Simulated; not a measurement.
Start of a relaxation of ZrSe2 (1T monolayer start, 36-atom cell) (held in this type by symmetry, stable or not):

```yaml
crystal:
  lattice:
    - [11.40000, 6.58179, 0.00000]
    - [-11.40000, 6.58179, 0.00000]
    - [0.00000, 0.00000, 20.00000]
  atoms:
    - { symbol: Zr, position: [0.00000, 0.50000, 0.50000] }
    - { symbol: Zr, position: [0.16667, 0.83333, 0.50000] }
    - { symbol: Zr, position: [0.00000, 0.00000, 0.50000] }
    - { symbol: Zr, position: [0.16667, 0.33333, 0.50000] }
    - { symbol: Zr, position: [0.33333, 0.66667, 0.50000] }
    - { symbol: Zr, position: [0.33333, 0.16667, 0.50000] }
    - { symbol: Zr, position: [0.50000, 0.50000, 0.50000] }
    - { symbol: Zr, position: [0.66667, 0.83333, 0.50000] }
    - { symbol: Zr, position: [0.50000, 0.00000, 0.50000] }
    - { symbol: Zr, position: [0.66667, 0.33333, 0.50000] }
    - { symbol: Zr, position: [0.83333, 0.66667, 0.50000] }
    - { symbol: Zr, position: [0.83333, 0.16667, 0.50000] }
    - { symbol: Se, position: [0.16667, 0.66667, 0.57250] }
    - { symbol: Se, position: [0.33333, 0.00000, 0.57250] }
    - { symbol: Se, position: [0.16667, 0.16667, 0.57250] }
    - { symbol: Se, position: [0.33333, 0.50000, 0.57250] }
    - { symbol: Se, position: [0.50000, 0.83333, 0.57250] }
    - { symbol: Se, position: [0.50000, 0.33333, 0.57250] }
    - { symbol: Se, position: [0.66667, 0.66667, 0.57250] }
    - { symbol: Se, position: [0.83333, 0.00000, 0.57250] }
    - { symbol: Se, position: [0.66667, 0.16667, 0.57250] }
    - { symbol: Se, position: [0.83333, 0.50000, 0.57250] }
    - { symbol: Se, position: [0.00000, 0.83333, 0.57250] }
    - { symbol: Se, position: [0.00000, 0.33333, 0.57250] }
    - { symbol: Se, position: [0.16667, 0.50000, 0.42750] }
    - { symbol: Se, position: [0.33333, 0.83333, 0.42750] }
    - { symbol: Se, position: [0.16667, 0.00000, 0.42750] }
    - { symbol: Se, position: [0.33333, 0.33333, 0.42750] }
    - { symbol: Se, position: [0.50000, 0.66667, 0.42750] }
    - { symbol: Se, position: [0.50000, 0.16667, 0.42750] }
    - { symbol: Se, position: [0.66667, 0.50000, 0.42750] }
    - { symbol: Se, position: [0.83333, 0.83333, 0.42750] }
    - { symbol: Se, position: [0.66667, 0.00000, 0.42750] }
    - { symbol: Se, position: [0.83333, 0.33333, 0.42750] }
    - { symbol: Se, position: [0.00000, 0.66667, 0.42750] }
    - { symbol: Se, position: [0.00000, 0.16667, 0.42750] }
```

All values below come from PBE (plane waves to 420 eV, PAW). Spin–orbit coupling is left out. Its k-point mesh 2×2×1, Fermi–Dirac width 0.01 eV.

Held fixed: cell quantities c, alpha, beta; free forces relaxed under 0.03 eV/Å.

### Question
What does it relax into, and how much energy is released?

### Answer
The energy falls by 2.121 eV, and the end has space group P-3m1, which the start had and the run cannot lower.

```yaml
crystal:
  lattice:
    - [11.39341, 6.57799, 0.00000]
    - [-11.39341, 6.57799, 0.00000]
    - [0.00000, 0.00000, 20.00000]
  atoms:
    - { symbol: Zr, position: [0.00000, 0.50000, 0.50000] }
    - { symbol: Zr, position: [0.16667, 0.83333, 0.50000] }
    - { symbol: Zr, position: [0.00000, 0.00000, 0.50000] }
    - { symbol: Zr, position: [0.16667, 0.33333, 0.50000] }
    - { symbol: Zr, position: [0.33333, 0.66667, 0.50000] }
    - { symbol: Zr, position: [0.33333, 0.16667, 0.50000] }
    - { symbol: Zr, position: [0.50000, 0.50000, 0.50000] }
    - { symbol: Zr, position: [0.66667, 0.83333, 0.50000] }
    - { symbol: Zr, position: [0.50000, 0.00000, 0.50000] }
    - { symbol: Zr, position: [0.66667, 0.33333, 0.50000] }
    - { symbol: Zr, position: [0.83333, 0.66667, 0.50000] }
    - { symbol: Zr, position: [0.83333, 0.16667, 0.50000] }
    - { symbol: Se, position: [0.16667, 0.66667, 0.57912] }
    - { symbol: Se, position: [0.33333, 0.00000, 0.57912] }
    - { symbol: Se, position: [0.16667, 0.16667, 0.57912] }
    - { symbol: Se, position: [0.33333, 0.50000, 0.57912] }
    - { symbol: Se, position: [0.50000, 0.83333, 0.57912] }
    - { symbol: Se, position: [0.50000, 0.33333, 0.57912] }
    - { symbol: Se, position: [0.66667, 0.66667, 0.57912] }
    - { symbol: Se, position: [0.83333, 0.00000, 0.57912] }
    - { symbol: Se, position: [0.66667, 0.16667, 0.57912] }
    - { symbol: Se, position: [0.83333, 0.50000, 0.57912] }
    - { symbol: Se, position: [0.00000, 0.83333, 0.57912] }
    - { symbol: Se, position: [0.00000, 0.33333, 0.57912] }
    - { symbol: Se, position: [0.16667, 0.50000, 0.42088] }
    - { symbol: Se, position: [0.33333, 0.83333, 0.42088] }
    - { symbol: Se, position: [0.16667, 0.00000, 0.42088] }
    - { symbol: Se, position: [0.33333, 0.33333, 0.42088] }
    - { symbol: Se, position: [0.50000, 0.66667, 0.42088] }
    - { symbol: Se, position: [0.50000, 0.16667, 0.42088] }
    - { symbol: Se, position: [0.66667, 0.50000, 0.42088] }
    - { symbol: Se, position: [0.83333, 0.83333, 0.42088] }
    - { symbol: Se, position: [0.66667, 0.00000, 0.42088] }
    - { symbol: Se, position: [0.83333, 0.33333, 0.42088] }
    - { symbol: Se, position: [0.00000, 0.66667, 0.42088] }
    - { symbol: Se, position: [0.00000, 0.16667, 0.42088] }
```
